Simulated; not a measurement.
KNbO$_{3}$ (Pm-3m), r2SCAN with spin-orbit coupling, rigid bands. Band gap 1.90 eV, N_c = 3.08e19 cm⁻³ and N_v = 4.29e20 cm⁻³ at 300 K, conductivity masses of 0.496 mₑ (electrons) and 2.00 mₑ (holes). Take k_BT = 0.02585 eV.

Problem. A film of it is 3 nm thick. Estimate the confinement energies in an infinite well.

Solution. ħ²π²/(2m t²) = 0.376 eV·nm²/(m/mₑ × t²) gives 84.2 meV for electrons and 20.9 meV for holes, so the gap would widen to about 2.01 eV. Finite barriers and nonparabolic bands lower this, and with several valleys or bands the heaviest mass along the normal sets the lowest level, not this average.

Problem. What thermal injection velocity √(2k_BT/πm) limits a ballistic channel?

Solution. 7.64e6 cm/s for electrons and 3.80e6 cm/s for holes, a ratio of √(m_h/m_e) = 2.01, for dilute carriers.

Problem. Find the intrinsic carrier density and the intrinsic Fermi level.

Solution. n_i = √(N_c N_v) exp(−E_g/2k_BT) = 1.15e20 × exp(−36.75) = 1.3e4 cm⁻³. The level lies (k_BT/2) ln(N_v/N_c) = 34 meV from mid-gap (positive towards the conduction band). Each 0.1 eV added to the gap lowers n_i by a factor of 6.9.

Rigid bands with the computed gap; masses take one relaxation time for all states.

KNbO3 (Pm-3m): a high-temperature phase held by its symmetry.
